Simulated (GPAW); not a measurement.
```xyz
3
Lattice="-1.5970 1.5970 3.9054 1.5970 -1.5970 3.9054 1.5970 1.5970 -3.9054" Properties=species:S:1:pos:R:3 pbc="T T T"
Si     0.0000     0.0000     5.2441
Si     0.0000     0.0000     2.6166
Mo     0.0000     0.0000     0.0000
```

Method of the run: PBE, GPAW PAW datasets PBE (gpaw-data 1.0.1) (plane waves; GPAW).

The set-up and first iterations of a GPAW log for MoSi₂ (I4mm, 3 atoms in the cell):

```
Input parameters:
  convergence: {density: 1e-05}
  kpts: {gamma: True,
         size: (12, 12, 12)}
  maxiter: 150
  mode: {ecut: 600,
         name: pw}
  nbands: -7
  occupations: {name: fermi-dirac,
                width: 1.0}
  symmetry: {symmorphic: False,
             tolerance: 0.0005}
  xc: PBE

species:
  Si:
    name: Silicon
    Z: 14.0
    valence: 4
    core: 10
    charge: 0.0
    file: Si.PBE.gz

    # Using partial waves for Si as LCAO basis

  Mo:
    name: Molybdenum
    Z: 42.0
    valence: 14
    core: 28
    charge: 0.0
    file: Mo.PBE.gz

    # Using partial waves for Mo as LCAO basis

Reference energy: -125906.761132  # eV

Spin-paired calculation

Convergence criteria:
 Maximum [total energy] change in last 3 cyles: 0.0005 eV / valence electron
 Maximum integral of absolute [dens]ity change: 1e-05 electrons / valence electron
 Maximum integral of absolute [eigenst]ate change: 4e-08 eV^2 / valence electron
   [... lines left out ...]

Occupation numbers: Fermi-Dirac:
  width: 1.0000  # eV

Eigensolver

Densities:
  Coarse grid: 27*27*27 grid
  Fine grid: 54*54*54 grid
  Total Charge: 0.000000

Density mixing:
  Method: separate
  Backend: pulay
  Linear mixing parameter: 0.05
  old densities: 5
  Damping of long wavelength oscillations: 50

Hamiltonian:
  XC and Coulomb potentials evaluated on a 54*54*54 grid
  External potential:
    NoExternalPotential

XC parameters: PBE with 2 nearest neighbor stencil

Number of atoms: 3
Number of atomic orbitals: 21
Number of bands in calculation: 18
Number of valence electrons: 22
Bands to converge: occupied

Density initialized from atomic densities
  18 bands from LCAO basis set

Atomic positions and initial magnetic moments

Positions:
   0 Si    -0.000000    0.000000    5.244145    ( 0.0000,  0.0000,  0.0000)
   1 Si    -0.000000    0.000000    2.616601    ( 0.0000,  0.0000,  0.0000)
   2 Mo     0.000000    0.000000    0.000000    ( 0.0000,  0.0000,  0.0000)

Unit cell:
           periodic     x           y           z      points  spacing
  1. axis:    yes   -1.596975    1.596975    3.905375    27     0.1095
  2. axis:    yes    1.596975   -1.596975    3.905375    27     0.1095
  3. axis:    yes    1.596975    1.596975   -3.905375    27     0.0836

  Lengths:   4.511387   4.511387   4.511387
  Angles:  138.537182 138.537182  60.081267

Effective grid spacing dv^(1/3) = 0.1265
     iter     time        total  log10-change:
                         energy   eigst   dens
iter:   1 --:--:--   -24.041885
iter:   2 --:--:--   -23.806273   -0.56  -1.14
iter:   3 --:--:--   -23.098326   -1.14  -1.17
iter:   4 --:--:--   -23.130701   -2.45  -1.34
iter:   5 --:--:--   -23.007845   -1.67  -1.37
iter:   6 --:--:--   -23.002762   -3.11  -2.02
iter:   7 --:--:--   -23.003394c  -3.20  -2.19
iter:   8 --:--:--   -23.001956c  -3.78  -2.62
iter:   9 --:--:--   -23.005372c  -3.59  -2.58
iter:  10 --:--:--   -23.006326c  -4.50  -3.19
iter:  11 --:--:--   -23.006111c  -5.18  -3.55
```

Q: How does the run end?

A: The run converged in 49 iterations. Convergence of the loop says nothing yet on basis, mesh or lower states. It ends on: free energy E − TS (from the program's reference atoms) -25.3026 eV; Fermi level (on the code's own zero) 12.40 eV; pressure 18.73 GPa; largest force (vector length) 0.341 eV/Å. The log goes on:

```
   [... 10 lines left out ...]
iter:  22 --:--:--   -23.005498c  -6.68  -4.69
iter:  23 --:--:--   -23.005499c  -6.51  -4.66
iter:  24 --:--:--   -23.005511c  -6.67  -4.79
iter:  25 --:--:--   -23.005499c  -7.06  -4.93
iter:  26 --:--:--   -23.005473c  -7.21  -5.11c
iter:  27 --:--:--   -23.005478c  -7.07  -5.26c
iter:  28 --:--:--   -23.005475c  -6.68  -5.46c
iter:  29 --:--:--   -23.005452c  -5.31  -5.55c
iter:  30 --:--:--   -23.005438c  -5.24  -5.70c
   [... 14 lines left out ...]
iter:  45 --:--:--   -23.005402c  -6.78  -7.27c
iter:  46 --:--:--   -23.005401c  -6.94  -7.37c
iter:  47 --:--:--   -23.005401c  -7.27  -7.51c
iter:  48 --:--:--   -23.005401c  -7.28  -7.75c
iter:  49 --:--:--   -23.005401c  -7.50c -7.79c
Converged after 49 iterations.

Dipole moment: (-0.000000, -0.000000, 0.157100) |e|*Ang

Energy contributions relative to reference atoms: (reference = -125906.761132)

Kinetic:        +14.370153
Potential:      -11.021507
External:        +0.000000
XC:             -23.686581
Entropy (-ST):   -4.594442
Local:           -0.370245
SIC:             +0.000000
--------------------------
Free energy:    -25.302622
Extrapolated:   -23.005401

Showing only first 2 kpts
 Kpt  Band  Eigenvalues  Occupancy
  0     9      9.56937    1.88826
  0    10     12.72476    0.83738
  0    11     15.32323    0.10171
  0    12     15.37169    0.09713

  1     9     10.29215    1.78267
  1    10     11.96759    1.21127
  1    11     14.83182    0.16105
  1    12     15.70908    0.07029

Fermi level: 12.39660

No gap
No difference between direct/indirect transitions
Energy (eV): -23.005401

Forces in eV/Ang:
  0 Si    0.00000   -0.00000   -0.10230
  1 Si    0.00000   -0.00000   -0.23900
  2 Mo    0.00000    0.00000    0.34130

Stress tensor:
    -0.106008    -0.000000     0.000000
    -0.000000    -0.106008     0.000000
     0.000000     0.000000    -0.138745
Stress (GPa, Voigt): [-16.9844 -16.9844 -22.2294   0.       0.      -0.    ]
```

For comparison: a first run was changed to give this one (kpts: 7 7 7 → 12 12 12; occupations.name: methfessel-paxton → fermi-dirac; occupations.width: 0.1 eV → 1 eV; occupations.order: 0 → default), and from it to this one the free energy drops by 603 meV/atom, the pressure goes from 5.16 to 18.73 GPa and the largest force goes from 0.638 to 0.341 eV/Å.

The starting cell has typed, rounded lattice constants, without a prior relaxation at this level. Its lattice was rescaled by up to half a per cent. One atom was moved a little off its site on purpose. Spin polarisation is off. Most of the pressure of about 19 GPa comes from the very wide Fermi-Dirac smearing of 1 eV, not from the cell's volume: the same cell gives about 5 GPa in the first run, with a width of 0.1 eV. Energy, forces and pressure at 1 eV are those of very hot electrons, not of the ground state.

The run was DFT PBE, plane waves, GPAW PAW datasets PBE (gpaw-data 1.0.1). Main settings of its input:

mode: pw
ecut: 600 eV
xc: PBE
kpts: 12 12 12
mesh shift (steps): 0 0 0
occupations.name: fermi-dirac
occupations.width: 1 eV
nbands: -7
convergence.density: 1e-05 e/electron
symmetry.symmorphic: false
symmetry.tolerance: 0.0005
maxiter: 150
